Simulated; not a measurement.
Output of an unnamed-code run (abridged):

```
WARN the atoms were moved onto the symmetric positions of the space group found under crystal.symmetry.tolerance 1.0e-5 (fractional …
WARN dft: RAYON_NUM_THREADS=1 ignored (pool sized by the plan → 1); use --threads N
Pseudopotentials: kind: paw
Pseudopotential: Mg, paw, valence charge 10
Pseudopotential: Se, paw, valence charge 16
Crystal: 4 atoms, lattice volume = 106.154 Å³
Basis set: ecut = 420 eV, 2069 PW (Γ)
Bands: 32, of which v1, the nominal top of the filled ones, is band 26 counted from 1 (25 counted from 0)
Symmetry: 6 space group operations
Space group: P3m1 (ITA 156), of the structure as read, at distance tolerance 4.7e-5 Å
k-points: 28 of 196 (time reversal used)
PAW frozen core: Mg, regenerated for the run's functional, and the local potential with it
PAW frozen core: Se, regenerated for the run's functional, and the local potential with it
Initial density: superposition of atomic densities (neutral atoms: chi_scale 0, normalization atom), corrected by the library's trained network
Initial wavefunctions: pseudopotential atomic-orbital guess
Eigensolver: davidson
Functional: x = slater, c = lda
SCF iter   1: F=—  HF=-14574.661235 eV  |F-HF|=—  |Δ(HF+E_count)|=         —  Δρ=5.25e-3  dr2=1.25e-2  ethr=1.77e-3  ⟨swp⟩=4.9  Hψ=3092  notcnv=0  defer=109
all-band conjugate gradients solve this SCF's bands
preconditioner: auto → Resta (q_TF=auto, 2.422 Å⁻¹)
SCF iter   2: F=—  HF=-14574.653202 eV  |F-HF|=—  |Δ(HF+E_count)|=   8.03e-3  Δρ=2.43e-3  dr2=3.60e-3  ethr=2.40e-5  ⟨swp⟩=2.0  Hψ=1904  notcnv=0  defer=112
SCF iter   3: F=—  HF=-14574.652284 eV  |F-HF|=—  |Δ(HF+E_count)|=   9.19e-4  Δρ=6.15e-4  dr2=3.45e-4  ethr=6.93e-6  ⟨swp⟩=2.0  Hψ=1631  notcnv=0  defer=112
SCF iter   4: F=—  HF=-14574.652260 eV  |F-HF|=—  |Δ(HF+E_count)|=   2.39e-5  Δρ=5.43e-5  dr2=2.83e-6  ethr=6.64e-7  ⟨swp⟩=1.1  Hψ=853  notcnv=0  defer=95
SCF iter   5: F=—  HF=-14574.652264 eV  |F-HF|=—  |Δ(HF+E_count)|=   4.14e-6  Δρ=1.52e-5  dr2=3.17e-7  ethr=5.44e-9  ⟨swp⟩=2.0  Hψ=1575  notcnv=0  defer=51
SCF iter   6: F=-14574.652264 eV  HF=-14574.652264 eV  |F-HF|=6.57e-8  |Δ(HF+E_count)|=   9.97e-8  Δρ=5.25e-6  dr2=5.19e-8  ethr=1.92e-10  ⟨swp⟩=10.4  Hψ=4756  notcnv=0
SCF 1 converged in 6 iterations: F = -14574.652264 eV  dr2 = 5.19e-8
SCF converged after 6 iterations
Free energy (F): -14574.652264 eV
Harris-Foulkes:  -14574.652264 eV  (|F-HF|=6.57e-8)
Internal energy: -14574.652264 eV  (E = F + TS)
E sigma→0 (E₀):  -14574.652264 eV
Fermi energy:    3.858504 eV
--- Per-component energies (eV) ---
  E_band       = -1565.895015
  E_kinetic    = 392.597884
  E_local      = -8872.689465  (includes V_loc(G=0)·N_el)
  E_nonlocal   = -987.573439
  E_hartree    = 3901.929992
  E_xc         = -265.909958
  E_vxc        = -273.361745  (∫ρ·V_xc dr)
  E_paw        = -4195.634186  (= ΣΔE_a)
  E_vpaw       = 371.262116  (= ΣTr[D̂ρ^β])
  E_aug_tail   = -0.001184  (compensation charges beyond the density's cutoff)
  E_ewald      = -4552.107592
  E_core_change = 4.735683  (= ΣΔE_core)
  E_smearing   = -0.000000  (= −TS)
  E_closure    = -0.000000  (closes the sum)
  Σ components = -14574.652264   (vs F -14574.652264, Δ=0.00e0)
--- Forces (eV/Å), atoms counted from 1 ---
  atom   1  Mg    -0.00000000     0.00000000    -0.31428362
  atom   2  Mg     0.00000000    -0.00000000     0.06011986
  atom   3  Se     0.00000000     0.00000000     0.16900269
  atom   4  Se     0.00000000    -0.00000000     0.08517204
  max |Σ_I F_I| component: 1.10e-5 eV/Å
--- Stress (GPa, compression-positive) ---
       -2.396627       0.000000      -0.000000
        0.000000      -2.396627       0.000000
       -0.000000       0.000000      -1.699490
  P = ⅓ Tr σ = -2.1642 GPa (-21.642 kbar)
  The stress holds the Pulay correction. Without it, at fixed plane waves, as pw.x and ABINIT print it: P = -2.1794 GPa
--- Band table (eV; the first three rows and the last of 28) ---
  k-point 0: bands = ["-69.9183", "-69.8293", "-41.9669", "-41.9669", "-41.9656", "-41.9617", "-41.9617", "-41.8546", "-41.8523", "-41.8523", "-41.8483", "-41.8483", "-37.3448", "-37.3448", "-37.3446", "-37.2559", "-37.2559", "-37.2557", "-7.8415", [...]
  k-point 1: bands = ["-69.9183", "-69.8293", "-41.9669", "-41.9669", "-41.9656", "-41.9617", "-41.9617", "-41.8546", "-41.8523", "-41.8523", "-41.8483", "-41.8483", "-37.3448", "-37.3448", "-37.3446", "-37.2559", "-37.2559", "-37.2557", "-7.7712", [...]
  k-point 2: bands = ["-69.9183", "-69.8293", "-41.9669", "-41.9669", "-41.9656", "-41.9617", "-41.9617", "-41.8546", "-41.8523", "-41.8523", "-41.8483", "-41.8483", "-37.3448", "-37.3448", "-37.3446", "-37.2559", "-37.2559", "-37.2557", "-7.6442", [...]
  k-point 27: bands = ["-69.9183", "-69.8293", "-41.9667", "-41.9666", "-41.9656", "-41.9617", "-41.9617", "-41.8545", "-41.8523", "-41.8522", "-41.8482", "-41.8482", "-37.3459", "-37.3454", "-37.3445", "-37.2570", "-37.2565", "-37.2556", "-7.2441", [...]
```

The structure:

```xyz
4
Lattice="4.2341 0.0000 0.0000 -2.1171 3.6669 0.0000 0.0000 0.0000 6.8372" Properties=species:S:1:pos:R:3 pbc="T T T"
Mg     2.1171     1.2223     3.4570
Mg     0.0000     2.4446     6.8256
Se     2.1171     1.2223     5.9941
Se     0.0000     2.4446     2.5755
```

Task: Write an input that gives this output.

Result: Other spellings and defaults could give the same log, and not every line can be read from it. The input that was run (DFT, LDA (PW92), plane waves, default PAW files made with PBE):

Unnamed-code input:
```yaml
crystal:
  lattice:
    - [4.234134, 0.000000, 0.000000]
    - [-2.117067, 3.666868, 0.000000]
    - [0.000000, 0.000000, 6.837170]
  atoms:
    - { symbol: Mg, position_ang: [2.117069, 1.222288, 3.457030] }
    - { symbol: Mg, position_ang: [-0.000002, 2.444580, 6.825615] }
    - { symbol: Se, position_ang: [2.117069, 1.222288, 5.994079] }
    - { symbol: Se, position_ang: [-0.000002, 2.444580, 2.575494] }
basis:
  ecutwfc: 420.0
kpoints:
  mp_grid: { grid: [7, 7, 4] }
hamiltonian:
  xc: lda
  pseudopotentials: { kind: paw }
scf:
  occupations: { method: fixed }
output:
  forces: true
  eigenvalues: true
  stress: true
```

The starting cell comes from a database of computed structures (which also holds hypothetical and non-ambient phases and stackings), without a prior relaxation at this level. Its lattice was rescaled by up to half a per cent. One atom was moved a little off its site on purpose. The unnamed code's pressure includes its estimate of the finite-basis (Pulay) stress.

The unnamed code is a first-principles code.
